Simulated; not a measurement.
Band offset of MgSe/CdS (110) on Ge by the potential line-up, from a (110) superlattice of 7 layers of MgSe and 5 of CdS (both in the zinc blende type), in-plane lattice that of Ge; the cell holds Mg7Se7Cd5S5 (MgSe and CdS held in this type, which need not be the stable form); the substrate's cell, relaxed on its own mesh, departs from cubic by 0.3 %. Offsets are the edge of CdS less that of MgSe.

Methods: PBE (plane waves to 420 eV, PAW); HSE06 (plane waves to 420 eV, PAW). Geometries and values that name no level are of the first. Spin–orbit coupling is left out; PBE gaps are too small against experiment. Its k-point mesh 6×4×1, Fermi–Dirac width 0.01 eV. HSE06 ran on meshes of its own (5×4×5); its edges and gaps are taken over the mesh and over extra points off it, mostly where PBE has its edges.

| quantity (eV) | MgSe | CdS |
|---|---|---|
| valence edge over the bulk's mean potential (HSE06) | 0.059 | 0.566 |
| conduction edge over the same (HSE06) | 3.464 | 2.578 |

In the superlattice the mean electrostatic potential energy in CdS lies -0.289 eV against that in MgSe (PBE).

Q: Work out the offsets and the type of alignment.

A: Valence: 0.566 − (0.059) + (-0.289) = +0.22 eV. Conduction: 2.578 − (3.464) + (-0.289) = -1.18 eV. The junction is type I (straddling).
